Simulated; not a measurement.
A one-dimensional Cl body, 2 atoms a period, off equilibrium:

```xyz
2
Lattice="12.5000 0.0000 0.0000 0.0000 11.0000 0.0000 0.0000 0.0000 2.8485" Properties=species:S:1:pos:R:3 pbc="T T T"
Cl     5.6524     5.5000     0.0000
Cl     6.8476     5.5000     1.4243
```

These are PBE (plane waves to 420 eV, PAW) values and carry that method's errors. Mesh 1×1×106. No spin polarisation. Periodic along z alone, with about 11 Å of vacuum beside it. A hypothetical model. On relaxing, bonds broke or formed, so the name tells the start alone. Fermi–Dirac width 0.02 eV.

What forces act on the atoms (eV/Å, in the order given)?


| atom | Fx | Fy | Fz |
|---|---|---|---|
| Cl1 | -12.178 | 0.000 | 0.000 |
| Cl2 | 12.178 | 0.000 | 0.000 |
